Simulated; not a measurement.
Worked example: self-consistent single point of TiO₂ (Pbca, 24 atoms in the cell) in the unnamed code.

Level of theory: PBE+U, PAW files (plane waves; the unnamed code).

```
CELL_PARAMETERS angstrom
      5.21142     0.00000     0.00000
      0.00000     9.30545     0.00000
      0.00000     0.00000     5.52517
ATOMIC_POSITIONS crystal
  Ti 0.13791 0.37103 0.40258
  Ti 0.86209 0.62897 0.59742
  Ti 0.36209 0.62897 0.90258
  Ti 0.63791 0.37103 0.09742
  Ti 0.63791 0.12897 0.59742
  Ti 0.36209 0.87103 0.40258
  Ti 0.86209 0.87103 0.09742
  Ti 0.13791 0.12897 0.90258
  O  0.46471 0.26971 0.38999
  O  0.53529 0.73029 0.61001
  O  0.03529 0.73029 0.88999
  O  0.96471 0.26971 0.11001
  O  0.96471 0.23029 0.61001
  O  0.03529 0.76971 0.38999
  O  0.53529 0.76971 0.11001
  O  0.46471 0.23029 0.88999
  O  0.81663 0.01048 0.85119
  O  0.18337 0.98952 0.14881
  O  0.68337 0.98952 0.35119
  O  0.31663 0.01048 0.64881
  O  0.31663 0.48952 0.14881
  O  0.68337 0.51048 0.85119
  O  0.18337 0.51048 0.64881
  O  0.81663 0.48952 0.35119
```

Reference input (self-consistent single point, DFT, PBE, plane waves, PAW files): basis.ecutwfc = 30.9 Ry; kpoints.mp_grid.grid = 5 3 5; hamiltonian.xc = pbe; hamiltonian.pseudopotentials = {kind: paw} (the program's default PAW files); scf.occupations.method = gaussian; scf.occupations.width = 0.0037 Ry. This run's input differs from it in these lines:

Unnamed-code input:
```diff
@@ -38,2 +38,6 @@
   pseudopotentials: { kind: paw }
+  hubbard:
+    sites:
+      - { species: Ti, l: d, u_eff: 2.0 }
+    projectors: ortho-atomic
 scf:
```

Log, with long lists cut:

```
SCF iter   1: F=—  HF=-29097.409439 eV  |F-HF|=—  |Δ(HF+E_count)|=         —  Δρ=7.34e-2  dr2=1.49e1  ethr=3.10e-3  ⟨swp⟩=5.0  Hψ=7333  notcnv=0
all-band conjugate gradients solve this SCF's bands
preconditioner: auto → Resta (q_TF=auto, 2.581 Å⁻¹)
SCF iter   2: F=—  HF=-29096.327936 eV  |F-HF|=—  |Δ(HF+E_count)|=    1.08e0  Δρ=4.42e-2  dr2=3.87e0  ethr=3.10e-3  ⟨swp⟩=2.0  Hψ=3776  notcnv=0  defer=273
   [... lines left out ...]
SCF iter   7: F=—  HF=-29096.171450 eV  |F-HF|=—  |Δ(HF+E_count)|=   2.02e-4  Δρ=3.59e-4  dr2=2.75e-4  ethr=4.46e-6  ⟨swp⟩=2.1  Hψ=2903  notcnv=0  defer=264
SCF iter   8: F=—  HF=-29096.171713 eV  |F-HF|=—  |Δ(HF+E_count)|=   2.63e-4  Δρ=8.49e-5  dr2=2.32e-5  ethr=1.43e-7  ⟨swp⟩=2.2  Hψ=3259  notcnv=0  defer=264
SCF iter   9: F=—  HF=-29096.171892 eV  |F-HF|=—  |Δ(HF+E_count)|=   1.79e-4  Δρ=2.36e-5  dr2=2.06e-6  ethr=1.21e-8  ⟨swp⟩=2.0  Hψ=2776  notcnv=0  defer=264
SCF iter  10: F=-29096.171893 eV  HF=-29096.171893 eV  |F-HF|=8.29e-9  |Δ(HF+E_count)|=   1.09e-6  Δρ=3.90e-6  dr2=6.56e-8  ethr=5.21e-11  ⟨swp⟩=9.6  Hψ=10465  notcnv=0
SCF 1 converged in 10 iterations: F = -29096.171893 eV  dr2 = 6.56e-8
Free energy (F): -29096.171893 eV
Internal energy: -29096.171893 eV  (E = F + TS)
E sigma→0 (E₀):  -29096.171893 eV
Fermi energy:    9.037248 eV
--- Forces (eV/Å), atoms counted from 1 ---
  atom   1  Ti    -0.00954380     0.09079129     0.05326383
  atom   2  Ti     0.00954380    -0.09079129    -0.05326383
  atom   3  Ti     0.00954380    -0.09079129     0.05326383
  atom   4  Ti    -0.00954380     0.09079129    -0.05326383
  atom   5  Ti    -0.00954380    -0.09079129    -0.05326383
  atom   6  Ti     0.00954380     0.09079129     0.05326383
  atom   7  Ti     0.00954380     0.09079129    -0.05326383
  atom   8  Ti    -0.00954380    -0.09079129     0.05326383
  atom   9  O     -0.04134768     0.06415993    -0.02501040
   [... lines left out ...]
--- Stress (GPa, compression-positive) ---
       -2.663429      -0.000000       0.000000
       -0.000000      -2.794120      -0.000000
        0.000000      -0.000000      -2.604565
  P = ⅓ Tr σ = -2.6874 GPa (-26.874 kbar)
  The stress holds the Pulay correction. Without it, at fixed plane waves, as pw.x and ABINIT print it: P = -3.0884 GPa
Occupation matrices written to occupation_matrices
```

The run converged in 10 iterations. Against the reference run the pressure goes from -4.11 to -2.69 GPa, the largest force goes from 0.221 to 0.211 eV/Å and the gap on the mesh goes from 2.208 to 2.405 eV.

The starting cell comes from a database of computed structures (which also holds hypothetical and non-ambient phases and stackings), without a prior relaxation at this level. Its lattice was rescaled by a random factor within 2.5 % of one. Spin polarisation is off. The U value is a test value. Ti⁴⁺ has a formally empty d shell, so the closed-shell state is the expected one. The unnamed code's pressure includes its estimate of the finite-basis (Pulay) stress.

Cost on one core of a shared machine: roughly 40 s.
